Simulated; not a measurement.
## A computed series for WS2: response to strain

Take WS2 in the 2H-MoS2 type structure (space group P6_3/mmc, No. 194; layered, stacked along the Cartesian z axis) as the base.

```
WS2
1.0
    3.15408     0.00000     0.00000
   -1.57704     2.73152     0.00000
    0.00000     0.00000    12.13731
W S
2 4
Direct
  0.33333   0.66667   0.25000
  0.66667   0.33333   0.75000
  0.33333   0.66667   0.62026
  0.66667   0.33333   0.12026
  0.66667   0.33333   0.37974
  0.33333   0.66667   0.87974
```

Cartesian axes are those of the cell as printed.

Strains are applied to the cell and any free atomic positions relax; under biaxial strain the out-of-plane vector relaxes too.

The values are results of PBE-D3(BJ), scalar-relativistic without spin-orbit coupling, not measurements.

Notes on the quantities. pressure: mean of the normal stresses, compression positive.

```csv
change,band gap,volume per atom,pressure
base,0.88 eV,17.43 Å³,0.00 GPa
"biaxial strain −4.91 %, plane normal [001], relaxed out of plane",1.02 eV,16.03 Å³,12.00 GPa
"biaxial strain −2.80 %, plane normal [001], relaxed out of plane",0.95 eV,16.62 Å³,6.29 GPa
isotropic strain −1.66 %,0.78 eV,16.57 Å³,4.48 GPa
isotropic strain −0.59 %,0.85 eV,17.12 Å³,1.48 GPa
uniaxial strain ε_xx = −1.42 %,0.88 eV,17.18 Å³,1.57 GPa
uniaxial strain ε_xx = −1.39 %,0.88 eV,17.19 Å³,1.54 GPa
tensor shear ε_xz = −2.17 %,0.88 eV,17.42 Å³,0.16 GPa
```

With W present, leaving out spin-orbit coupling can change the band edges. No phonon test of stability was made.
